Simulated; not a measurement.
**Cu2ZnSnS4: energy against strain**

Cu2ZnSnS4 (I-4, 18.809 Å³/atom and stress up to 0.01 GPa in the relaxed cell, c along z) under a strain ε along a (axis x), the other axes held. LDA in a plane-wave DFT program (PAW, default set), 420 eV, 9×9×9 Γ-centred mesh, Fermi-Dirac smearing 0.05 eV; ions are relaxed, or left where forces stay under 0.02 eV/Å, within the symmetry of each cell. Against the start cell, which lies near the measured one, the relaxed cell differs by -6.1 % in volume and -1.9 % in c; the values below rest on it.

Here s stands for strain and y for E less E0.

| strain (%) | E less E0 (meV/atom) |
|---|---|
| -1.50 | 1.54 |
| -0.75 | 0.38 |
| 0.00 | 0.00 |
| 0.75 | 0.38 |
| 1.50 | 1.50 |
| 2.25 | ? |

Question: Using a parabola, estimate the missing y at s = 2.25 from the other rows, showing the fit.

Answer: Least squares gives y = 0.000 - 0.0107·s + 0.6756·s². Residuals (row less fit): 0.004, -0.008, 0.000, 0.008, -0.004; standard error 0.009 (degrees of freedom: 2). Twice the quadratic coefficient over the volume, 2 × 0.6756 meV × 10⁴ × 0.1602 / 18.809 Å³, is the elastic constant C11 = 115.1 ± 0.7 GPa (± standard error of the fit, which holds the terms cut off). At the withheld row, y = 0.000 - 0.0107 × 2.25 + 0.6756 × 2.25² = 3.396 meV/atom. The calculation gives 3.35 meV/atom, 0.046 meV/atom below the prediction (1.4 % of the range of y in the table). The row lies outside the fitted rows, so this is an extrapolation. From the scatter of the fitted rows alone, a prediction at this place has a standard error of 0.021 meV/atom, so the miss is 2.2 times that.

A polynomial of degree 3 through the 7 other runs of the series gives 3.35 there, so most of the miss is curvature that the fit leaves out. The start is a measured cell from the literature; how it stands against other phases or cation orders wasn't checked. Rows are the converged runs of the series near zero and its far end; series whose fitted rows scatter by over a few per cent of the range, as at a crossing or softening among them, aren't shown in this form, nor equations of state whose B0' disagrees with the runs' pressures. Most that stay on the fit to the last digits aren't either.
